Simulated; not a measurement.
## PBE against r2SCAN: FeCo

The parent structure is FeCo in the CsCl type structure (space group Pm-3m, No. 221; a = 2.845 Å; ferromagnetic).

(Cell as relaxed with PBE.)

Levels (PAW): PBE (420 eV, no spin-orbit coupling); r2SCAN (500 eV, no spin-orbit coupling).

Each level relaxes its own structure.

| quantity | PBE | r2SCAN |
|---|---|---|
| volume per atom | 11.51 Å³ | 11.44 Å³ |
| lattice parameter a | 2.845 Å | 2.839 Å |
| band gap | zero | zero |
| magnetic state | ferromagnetic | ferromagnetic |
| largest site moment | 2.81 μB | 3.10 μB |

PBE's volume per atom lies 0.078 Å³ above r2SCAN's (0.7 %); PBE's lattice parameter a lies 0.006 Å above r2SCAN's (0.2 %); PBE's largest site moment lies 0.29 μB below r2SCAN's; the two agree on the band gap and magnetic state. Neither level is exact; r2SCAN is the comparison here, not a measurement.

Other magnetic orders, which the real material may have, were not ruled out. Stability against distortions was not tested.
